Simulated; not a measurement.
Effect of isotropic strain −3.31 % on Se

The parent structure is Se (space group P3_121, No. 152; a = 4.0391 Å, c = 5.1204 Å; made of chains).

One thing is altered: the cell is scaled by 0.9669 in all directions, atoms relaxed at fixed cell.

Calculations: PBEsol, without spin-orbit coupling, earlier PAW set. Settings: 9×9×7 k-points, 0.05 eV Fermi–Dirac smearing.

Volume per atom: 21.80 Å³ (base 24.11 Å³)
Space group: P3_121 (No. 152) (base P3_121 (No. 152))
Shortest interatomic distance: 2.446 Å (base 2.437 Å)
Energy relative to the base (free energy F): +30 meV/atom
Pressure (mean of the normal stresses, compression positive): 4.73 GPa (base 0.00 GPa)
Band gap: 0.22 eV (base 0.39 eV)
Gap character: indirect, L–H (83 % along) → Γ–A (close to A, not at it) (base indirect, L–H (83 % along) → H)
Width of the top valence band: 3.43 eV (base 2.58 eV)
Electron mass: 0.60 mₑ along k, 0.38 mₑ across (off the special points) (base 0.087 mₑ (at H))
Largest internal atomic displacement: 0.071 Å

Effective masses come from finite differences of ±0.01 Å⁻¹. Along k means along the line from Γ to the band edge. Stability against distortions was not tested. No dispersion term is included in the PBEsol runs. A zero or small gap of Se under isotropic strain −3.31 % can be the functional's error rather than a property of the material.
